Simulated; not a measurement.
Consider the formation energy of SiC (P6₂22) from the elements. Reaction: C (graphite) + Si (diamond) → SiC (P6₂22). Negative: the products are lower in energy. The value is per atom of the solid.

SiC (P6₂22), 6 atoms in the cell; this is a structure built by hand that this text hasn't matched to a measured one, k-point mesh 12×12×6 on the run's own vectors.
```
CELL_PARAMETERS angstrom
      3.05732     0.00000     0.00000
     -1.52866     2.64772     0.00000
      0.00000     0.00000     7.01834
ATOMIC_POSITIONS crystal
  Si 0.50000 0.00000 0.66667
  Si 0.00000 0.50000 0.33333
  Si 0.50000 0.50000 0.00000
  C  0.50000 0.00000 0.16667
  C  0.00000 0.50000 0.83333
  C  0.50000 0.50000 0.50000
```

C (graphite, P6₃/mmc), 4 atoms in the cell, k-point mesh 18×18×6 on the run's own vectors. Conventional cell: a = b = 2.4650 Å, c = 6.7419 Å, α = β = 90.00°, γ = 120.00°.

Si (diamond, Fd-3m), 2 atoms in the cell, k-point mesh 10×10×10 on the run's own vectors. Conventional cell: a = 5.421 Å, b = 5.421 Å, c = 5.421 Å, α = 90.00°, β = 90.00°, γ = 90.00°.

All numbers come from an electronic-structure code, plane waves with PAW, the program's default PAW set, cutoff 420 eV, 500 eV for r2SCAN. The structures are at rest with PBE+D3(BJ); other levels are single points on them. HSE06 runs on coarser k-point meshes, mended by the PBE difference between the two meshes. Some cells are metallic or hold partly filled levels, where a hybrid on a coarse mesh is less sure. Neutral cells; Fermi-Dirac smearing of at most 0.05 eV in the solids, energies taken to zero width. The lattices are those relaxed with PBE+D3(BJ), so at other levels the solids can be strained, which adds to the spread. A dispersion term (D3(BJ), or D4 for r2SCAN) was computed beside these levels and is taken off wherever the name lacks it. Nuclei at rest; no vibrational terms. No structure search was made; lower ones may exist.

Problem. Give the value at the level r2SCAN+D4.

Solution. 0.31 eV/atom, for C (graphite) + Si (diamond) → SiC (P6₂22).

Problem. How does the value move with the functional?

Solution. 
```
Level   value (eV/atom)  less r2SCAN+D4
------  ---------------  --------------
PBE                0.36            0.05
r2SCAN             0.34            0.03
HSE06              0.32            0.01
```

The levels shown span 0.05 eV/atom, from r2SCAN+D4 (0.31) to PBE (0.36).
